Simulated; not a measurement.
Start of a relaxation of (GaSb)4/(InSb)5 zinc blende (111) superlattice on InSb:

```yaml
crystal:
  lattice:
    - [4.69247, 0.00000, 0.00000]
    - [-2.34624, 4.06380, 0.00000]
    - [0.00000, 0.00000, 32.86036]
  atoms:
    - { symbol: Ga, position: [0.00000, 0.00000, 0.00000] }
    - { symbol: Sb, position: [0.00000, 0.00000, 0.07823] }
    - { symbol: Ga, position: [0.33333, 0.66667, 0.10430] }
    - { symbol: Sb, position: [0.33333, 0.66667, 0.18253] }
    - { symbol: Ga, position: [0.66667, 0.33333, 0.20861] }
    - { symbol: Sb, position: [0.66667, 0.33333, 0.28683] }
    - { symbol: Ga, position: [0.00000, 0.00000, 0.31291] }
    - { symbol: Sb, position: [0.00000, 0.00000, 0.39114] }
    - { symbol: In, position: [0.33333, 0.66667, 0.42028] }
    - { symbol: Sb, position: [0.33333, 0.66667, 0.50770] }
    - { symbol: In, position: [0.66667, 0.33333, 0.53683] }
    - { symbol: Sb, position: [0.66667, 0.33333, 0.62425] }
    - { symbol: In, position: [0.00000, 0.00000, 0.65339] }
    - { symbol: Sb, position: [0.00000, 0.00000, 0.74081] }
    - { symbol: In, position: [0.33333, 0.66667, 0.76995] }
    - { symbol: Sb, position: [0.33333, 0.66667, 0.85737] }
    - { symbol: In, position: [0.66667, 0.33333, 0.88651] }
    - { symbol: Sb, position: [0.66667, 0.33333, 0.97392] }
```

Calculation: PBE (plane waves to 420 eV, PAW). Spin–orbit coupling is left out. Its k-point mesh 9×9×1, Fermi–Dirac width 0.01 eV.

Held fixed: cell quantities a, b, angles; free forces relaxed under 0.02 eV/Å.

Problem. What does it relax into, and how much energy is released?

Solution. The energy falls by 0.206 eV, and the end has space group P3m1, which the start had and the run cannot lower.

```yaml
crystal:
  lattice:
    - [4.69247, 0.00000, 0.00000]
    - [-2.34624, 4.06380, 0.00000]
    - [0.00000, 0.00000, 33.09640]
  atoms:
    - { symbol: Ga, position: [0.00000, 0.00000, 0.99621] }
    - { symbol: Sb, position: [0.00000, 0.00000, 0.07785] }
    - { symbol: Ga, position: [0.33333, 0.66667, 0.10144] }
    - { symbol: Sb, position: [0.33333, 0.66667, 0.18315] }
    - { symbol: Ga, position: [0.66667, 0.33333, 0.20682] }
    - { symbol: Sb, position: [0.66667, 0.33333, 0.28857] }
    - { symbol: Ga, position: [0.00000, 0.00000, 0.31213] }
    - { symbol: Sb, position: [0.00000, 0.00000, 0.39380] }
    - { symbol: In, position: [0.33333, 0.66667, 0.42271] }
    - { symbol: Sb, position: [0.33333, 0.66667, 0.50945] }
    - { symbol: In, position: [0.66667, 0.33333, 0.53842] }
    - { symbol: Sb, position: [0.66667, 0.33333, 0.62516] }
    - { symbol: In, position: [0.00000, 0.00000, 0.65421] }
    - { symbol: Sb, position: [0.00000, 0.00000, 0.74087] }
    - { symbol: In, position: [0.33333, 0.66667, 0.77001] }
    - { symbol: Sb, position: [0.33333, 0.66667, 0.85654] }
    - { symbol: In, position: [0.66667, 0.33333, 0.88572] }
    - { symbol: Sb, position: [0.66667, 0.33333, 0.97253] }
```
